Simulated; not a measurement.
ZnS (model structure, within 0.1 Å of Fm-3m, No. 225, 8 atoms in the cell), treated with r²SCAN+rVV10 (PAW).

Numerical settings: plane-wave cutoff 560 eV, 6×16×14 k mesh (along the axes of the cell as run), Fermi–Dirac smearing 0.05 eV, scalar-relativistic PAW data made under PBE.

Cell (relaxed at this level):

```cif
data_S4Zn4
_chemical_formula_sum 'Zn4 S4'
_space_group_name_H-M_alt 'P 1'
_space_group_IT_number 1
_cell_length_a 10.08474
_cell_length_b 3.56586
_cell_length_c 3.56620
_cell_angle_alpha 90.000
_cell_angle_beta 90.000
_cell_angle_gamma 90.000
loop_
_space_group_symop_operation_xyz
  'x, y, z'
loop_
_atom_site_label
_atom_site_type_symbol
_atom_site_fract_x
_atom_site_fract_y
_atom_site_fract_z
_atom_site_occupancy
Zn1 Zn 0.12501 0.25000 0.25083 1
Zn2 Zn 0.37499 0.75000 0.75083 1
Zn3 Zn 0.87499 0.75000 0.74917 1
Zn4 Zn 0.62501 0.25000 0.24917 1
S1 S 0.87500 0.25000 0.24967 1
S2 S 0.62500 0.75000 0.74967 1
S3 S 0.12500 0.75000 0.75033 1
S4 S 0.37500 0.25000 0.25033 1
```

Task: Estimate the band gap and smallest direct gap on the k points sampled that the calculation returns.

Result: 
band gap: 0.11 eV (under three smearing widths, so not firm)
smallest direct gap on the k points sampled: 0.77 eV

A model structure was made by putting elements into a prototype or built by hand; it is no filed structure, need not be a known phase, and can be a saddle point held by its symmetry.
